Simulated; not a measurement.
Input and output of a self-consistent single point for MnS (Fm-3m, 2 atoms in the cell) (unnamed code).

Method: PBE, PAW files (plane waves; the unnamed code).

The change in words: lattice scaled by 0.98. Reference geometry:
```xyz
2
Lattice="0.0000 2.4802 2.4802 2.4802 0.0000 2.4802 2.4802 2.4802 0.0000" Properties=species:S:1:pos:R:3 pbc="T T T"
S      0.0000     0.0000     0.0000
Mn     2.4802     2.4802     2.4802
```
Moments meant for the start (each program seeds them in its own way; μB, in the order of the atoms S Mn): 0.0 4.0.

Reference input (self-consistent single point, DFT, PBE, plane waves, PAW files): basis.ecutwfc = 420 eV; kpoints.mp_grid.grid = 9 9 9; hamiltonian.xc = pbe; hamiltonian.pseudopotentials = {kind: paw} (the program's default PAW files); magnetization.spin_polarized = true; scf.occupations.method = gaussian; scf.occupations.width = 0.2 eV. This run's input differs from it in these lines:

```diff
@@ -2,5 +2,5 @@
   lattice:
-    - [0.000000, 2.480250, 2.480250]
-    - [2.480250, 0.000000, 2.480250]
-    - [2.480250, 2.480250, 0.000000]
+    - [0.000000, 2.430645, 2.430645]
+    - [2.430645, 0.000000, 2.430645]
+    - [2.430645, 2.430645, 0.000000]
   atoms:
```

Log, with long lists cut:

```
SCF iter   1: F=—  HF=-4801.039247 eV  |F-HF|=—  |Δ(HF+E_count)|=         —  Δρ=5.51e-2 (↑5.51e-2 ↓2.73e-2)  dr2=1.63e0  dr2_m=6.07e-2  M=4.012 μB ∫|m|=4.015 μB  β_m=0.30  ethr=3.10e-3  ⟨swp⟩=5.8  Hψ=6207  notcnv=0
Mixer restart at iter 1: flushing history
all-band conjugate gradients solve this SCF's bands
preconditioner: auto → Kerker (q_TF=auto, 2.590 Å⁻¹)
spin=Collinear: Kerker preconditioning applied to the charge; magnetization (m = ρ↑ − ρ↓) channel mixes plain (no charge-response kernel on spin).
   [... lines left out ...]
SCF iter   8: F=—  HF=-4801.734004 eV  |F-HF|=—  |Δ(HF+E_count)|=   1.50e-6  Δρ=6.25e-6 (↑4.65e-6 ↓6.25e-6)  dr2=1.93e-8  dr2_m=1.29e-9  M=3.934 μB ∫|m|=3.944 μB  β_m=0.99  ethr=1.43e-8  ⟨swp⟩=2.5  Hψ=1900  notcnv=0  defer=68
SCF iter   9: F=-4801.734004 eV  HF=-4801.734004 eV  |F-HF|=2.71e-9  |Δ(HF+E_count)|=   3.35e-8  Δρ=2.00e-6 (↑2.00e-6 ↓1.97e-6)  dr2=3.86e-9  dr2_m=1.27e-11  M=3.934 μB ∫|m|=3.944 μB  ethr=9.18e-11  ⟨swp⟩=5.0  Hψ=4729  notcnv=0
SCF 1 converged in 9 iterations: F = -4801.734004 eV  dr2 = 3.86e-9
Magnetization: 3.9342 μB (12.4671 up, 8.5329 down)
Absolute magnetization: 3.9436 μB (∫|ρ↑−ρ↓|, with the PAW one-centre terms)
Spin contamination: 0.0471 ħ² per cell (⟨S²⟩ above its minimum at these occupations)
Per-site moments (μB) at R_I (Å): [(0.0901475949640423, 1.0026410625000002), (3.527142218921654, 1.0026410625000002)]
Free energy (F): -4801.734004 eV
Internal energy: -4801.713034 eV  (E = F + TS)
E sigma→0 (E₀):  -4801.723519 eV
Entropy (-TS):   -0.020970 eV (-10.485 meV/atom)
Fermi energy:    13.564362 eV
--- Forces (eV/Å), atoms counted from 1 ---
  atom   1  S     -0.00000000     0.00000000    -0.00000000
  atom   2  Mn     0.00000000    -0.00000000    -0.00000000
--- Stress (GPa, compression-positive) ---
        9.728618       0.000000       0.000000
        0.000000       9.728618       0.000000
       -0.000000      -0.000000       9.728618
  P = ⅓ Tr σ = 9.7286 GPa (97.286 kbar)
  The stress holds the Pulay correction. Without it, at fixed plane waves, as pw.x and ABINIT print it: P = 9.5702 GPa
```

The run converged in 9 iterations. Against the reference run the free energy rises by 37.9 meV/atom, the pressure goes from 4.50 to 9.73 GPa and the size of the net moment goes from 2.07 to 1.97 μB/atom.

The starting cell was generated: these elements placed on a structure prototype, without a prior relaxation; it need not be a known phase or ordering of this composition. Its lattice was rescaled by a random factor within 2.5 % of one. For this run, on top of that: lattice scaled by 0.98. With one magnetic atom in the cell only a parallel order is possible. With a pressure of about 10 GPa the cell is away from its equilibrium volume at this level. The unnamed code's pressure includes its estimate of the finite-basis (Pulay) stress.

Keys are those of the unnamed code.
